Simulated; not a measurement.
Electronic density of states of amorphous In$_{9}$Ga$_{9}$Zn$_{9}$O$_{37}$Ca, density 5.83 g/cm³, on a 2×2×2 Γ-centred mesh with a Gaussian width of 0.1 eV; energies count from the Fermi level, whose place inside the gap is arbitrary. Cell and mesh are small, so fine structure isn't converged. The numbers are results of PBE, scalar-relativistic without spin-orbit coupling (plane waves to 420 eV, PAW), not measurements. Sampling: a 2×2×2 Γ-centred mesh; Fermi-Dirac width 0.02 eV; no spin polarisation.

The cell was made by melting and quenching with the CHGNet potential and then relaxed with DFT. O atoms were pushed apart under 1.9 Å during the dynamics, to hinder bonds among them. The hot cell started wider than the set density and was brought back towards it in steps. It is the lowest in DFT energy of 2 quenches. It is a model cell: composition and starting density were chosen by hand, and all elements were melted together. No dispersion term was used. Its density started from a set value of 5.81 and ended at 5.83 g/cm³. The quench (nominally 210 K/ps over its main leg) was far faster than any real one, so the model tends to hold more defects than a real film. A cell of this size samples the disorder only roughly. Volume and shape were free in the relaxation.

(E - EF (eV), states/(eV atom)): (-12.00, 0.14); (-11.90, 0.03); (-11.80, 0.00); (-11.70, 0.00); (-11.60, 0.00); (-11.50, 0.00); (-11.40, 0.00); (-11.30, 0.00); (-11.20, 0.00); (-11.10, 0.00); (-11.00, 0.00); (-10.90, 0.00); (-10.80, 0.00); (-10.70, 0.00); (-10.60, 0.00); (-10.50, 0.00); (-10.40, 0.00); (-10.30, 0.00); (-10.20, 0.00); (-10.10, 0.00); (-10.00, 0.00); (-9.90, 0.00); (-9.80, 0.00); (-9.70, 0.00); (-9.60, 0.00); (-9.50, 0.00); (-9.40, 0.00); (-9.30, 0.00); (-9.20, 0.00); (-9.10, 0.00); (-9.00, 0.00); (-8.90, 0.00); (-8.80, 0.00); (-8.70, 0.00); (-8.60, 0.00); (-8.50, 0.00); (-8.40, 0.00); (-8.30, 0.00); (-8.20, 0.00); (-8.10, 0.00); (-8.00, 0.00); (-7.90, 0.00); (-7.80, 0.00); (-7.70, 0.00); (-7.60, 0.00); (-7.50, 0.00); (-7.40, 0.00); (-7.30, 0.00); (-7.20, 0.01); (-7.10, 0.09); (-7.00, 0.24); (-6.90, 0.21); (-6.80, 0.12); (-6.70, 0.22); (-6.60, 0.35); (-6.50, 0.38); (-6.40, 0.46); (-6.30, 0.46); (-6.20, 0.45); (-6.10, 0.55); (-6.00, 0.60); (-5.90, 0.67); (-5.80, 0.81); (-5.70, 0.88); (-5.60, 1.02); (-5.50, 1.20); (-5.40, 1.22); (-5.30, 1.24); (-5.20, 1.35); (-5.10, 1.48); (-5.00, 1.38); (-4.90, 1.19); (-4.80, 0.96); (-4.70, 0.78); (-4.60, 0.62); (-4.50, 0.61); (-4.40, 0.65); (-4.30, 0.61); (-4.20, 0.57); (-4.10, 0.59); (-4.00, 0.58); (-3.90, 0.60); (-3.80, 0.62); (-3.70, 0.64); (-3.60, 0.65); (-3.50, 0.61); (-3.40, 0.61); (-3.30, 0.67); (-3.20, 0.65); (-3.10, 0.61); (-3.00, 0.64); (-2.90, 0.65); (-2.80, 0.67); (-2.70, 0.70); (-2.60, 0.67); (-2.50, 0.64); (-2.40, 0.68); (-2.30, 0.78); (-2.20, 0.81); (-2.10, 0.75); (-2.00, 0.79); (-1.90, 0.85); (-1.80, 0.85); (-1.70, 0.94); (-1.60, 0.97); (-1.50, 0.96); (-1.40, 1.03); (-1.30, 1.06); (-1.20, 1.02); (-1.10, 0.95); (-1.00, 0.87); (-0.90, 0.76); (-0.80, 0.60); (-0.70, 0.55); (-0.60, 0.37); (-0.50, 0.20); (-0.40, 0.06); (-0.30, 0.00); (-0.20, 0.00); (-0.10, 0.00); (0.00, 0.00); (0.10, 0.00); (0.20, 0.00); (0.30, 0.00); (0.40, 0.01); (0.50, 0.02); (0.60, 0.00); (0.70, 0.00); (0.80, 0.00); (0.90, 0.00); (1.00, 0.00); (1.10, 0.00); (1.20, 0.00); (1.30, 0.00); (1.40, 0.00); (1.50, 0.02); (1.60, 0.05); (1.70, 0.06); (1.80, 0.05); (1.90, 0.04); (2.00, 0.02); (2.10, 0.02); (2.20, 0.03); (2.30, 0.07); (2.40, 0.09); (2.50, 0.08); (2.60, 0.10); (2.70, 0.09); (2.80, 0.05); (2.90, 0.05); (3.00, 0.06); (3.10, 0.05); (3.20, 0.08); (3.30, 0.09); (3.40, 0.08); (3.50, 0.14); (3.60, 0.14); (3.70, 0.15); (3.80, 0.21); (3.90, 0.20); (4.00, 0.21); (4.10, 0.24); (4.20, 0.25); (4.30, 0.27); (4.40, 0.25); (4.50, 0.23); (4.60, 0.23); (4.70, 0.30); (4.80, 0.27); (4.90, 0.24); (5.00, 0.24); (5.10, 0.26); (5.20, 0.29); (5.30, 0.34); (5.40, 0.42); (5.50, 0.43); (5.60, 0.35); (5.70, 0.37); (5.80, 0.37); (5.90, 0.34); (6.00, 0.32); (6.10, 0.34); (6.20, 0.38); (6.30, 0.38); (6.40, 0.33); (6.50, 0.31); (6.60, 0.32); (6.70, 0.34); (6.80, 0.41); (6.90, 0.40); (7.00, 0.32); (7.10, 0.34); (7.20, 0.38); (7.30, 0.33); (7.40, 0.27)

The gap on this mesh is 0.94 eV; the broadening fills part of it in the curve. The small lone peak near 0.50 eV is the bottom of the conduction band, at Γ, not a state inside the gap. The empty stretch above it comes from the coarse mesh, which samples this strongly dispersive band at too few k-points; a dense mesh would fill it with a low, continuous density of states.
